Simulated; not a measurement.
## Evanescent states of C (Fd-3m, diamond, 2 atoms a cell, 5.6 Å³ an atom) along the normal of (110)

Method: r2SCAN (plane waves, PAW).

The gap is the functional's own, uncorrected, and κ follows it; spin-orbit coupling is left out.

Energies count from the valence-band top; κ is the least over a 12×8 mesh across the current.

```csv
E (eV),κ (1/Å),where
0.10,0.072,Γ
0.32,0.122,Γ
0.53,0.155,Γ
0.73,0.180,Γ
0.94,0.200,Γ
1.16,(withheld),Γ
1.36,(withheld),Γ
1.57,(withheld),Γ
1.78,(withheld),Γ
2.00,(withheld),Γ
2.21,(withheld),Γ
2.42,(withheld),Γ
2.62,(withheld),Γ
2.83,(withheld),Γ
3.04,(withheld),off Γ
3.25,(withheld),off Γ
3.46,0.227,off Γ
3.67,0.204,off Γ
3.88,0.174,off Γ
4.09,0.134,off Γ
4.30,0.066,off Γ
```

Question: Some entries are withheld; supply them.

Answer: 
- 1.16, κ (1/Å): 0.216
- 1.36, κ (1/Å): 0.230
- 1.57, κ (1/Å): 0.242
- 1.78, κ (1/Å): 0.252
- 2.00, κ (1/Å): 0.259
- 2.21, κ (1/Å): 0.266
- 2.42, κ (1/Å): 0.271
- 2.62, κ (1/Å): 0.274
- 2.83, κ (1/Å): 0.276
- 3.04, κ (1/Å): 0.264
- 3.25, κ (1/Å): 0.247
